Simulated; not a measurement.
A 65-atom cell of Ag interstitial in zinc-blende CdTe, charge +1, off equilibrium (a step of a relaxation). Method: PBE, PAW (plane waves to 420 eV). 2×2×2 shifted k-points, no spin polarisation. The relaxation began from host sites, with small random moves. Other starts of this defect can end lower.

```
65
Lattice="13.240 0.000 0.000 0.000 0.000 -13.240 0.000 13.240 0.000" Properties=species:S:1:pos:R:3 pbc="T T T"
Cd    -0.043     0.030    -0.029
Cd     0.045     3.338    -3.337
Cd     3.292     3.253    -0.005
Cd     3.333     0.026    -3.359
Te     1.647     4.968    -1.596
Te     1.689     1.697    -4.991
Te     4.972     1.706    -1.625
Te     4.965     4.959    -4.971
Cd     0.005     6.618    -0.007
Cd    -0.008     9.932    -3.306
Cd     3.307     9.938     0.003
Cd     3.311     6.618    -3.319
Te     1.617    11.539    -1.660
Te     1.651     8.270    -4.959
Te     4.963     8.272    -1.647
Te     4.972    11.588    -4.970
Cd    -0.007    -0.004    -6.617
Cd     0.002     3.316    -9.924
Cd     3.309     3.303    -6.625
Cd     3.313     0.007    -9.935
Te     1.649     4.968    -8.269
Te     1.688     1.620   -11.621
Te     4.966     1.646    -8.274
Te     4.961     4.957   -11.586
Cd    -0.005     6.622    -6.613
Cd    -0.004     9.923    -9.933
Cd     3.317     9.933    -6.616
Cd     3.315     6.628    -9.932
Te     1.655    11.590    -8.267
Te     1.659     8.268   -11.581
Te     4.956     8.274    -8.273
Te     4.968    11.585   -11.593
Cd     6.620    -0.007    -0.005
Cd     6.615     3.312    -3.303
Cd     9.938     3.309     0.004
Cd     9.921     0.002    -3.310
Te     8.281     4.960    -1.650
Te     8.282     1.651    -4.969
Te    11.598     1.713    -1.647
Te    11.588     4.968    -4.957
Cd     6.614     6.625     0.003
Cd     6.613     9.927    -3.314
Cd     9.936     9.934     0.005
Cd     9.926     6.615    -3.304
Te     8.268    11.589    -1.651
Te     8.283     8.279    -4.966
Te    11.589     8.278    -1.648
Te    11.588    11.577    -4.968
Cd     6.617     0.005    -6.627
Cd     6.624     3.310    -9.938
Cd     9.923     3.315    -6.617
Cd     9.930    -0.006    -9.924
Te     8.272     4.963    -8.283
Te     8.272     1.650   -11.578
Te    11.592     1.661    -8.277
Te    11.577     4.965   -11.588
Cd     6.620     6.614    -6.627
Cd     6.624     9.933    -9.937
Cd     9.933     9.938    -6.618
Cd     9.939     6.618    -9.932
Te     8.267    11.587    -8.271
Te     8.274     8.267   -11.581
Te    11.578     8.270    -8.279
Te    11.577    11.590   -11.586
Ag     1.639     1.673    -1.710
```

Q: Which atoms (counted from 1) feel the largest forces, and how much energy is released by the end of this relaxation?

A: 
| atom | Fx | Fy | Fz | size (eV/Å) |
|---|---|---|---|---|
| Cd3 | 0.41 | 0.63 | 0.47 | 0.88 |
| Cd2 | -0.42 | 0.43 | -0.29 | 0.67 |
| Cd1 | -0.20 | -0.47 | 0.34 | 0.61 |
| Te13 | 0.22 | 0.45 | -0.01 | 0.50 |
| Cd4 | 0.24 | -0.39 | -0.03 | 0.46 |
Relaxation lowers the energy by 0.29 eV.
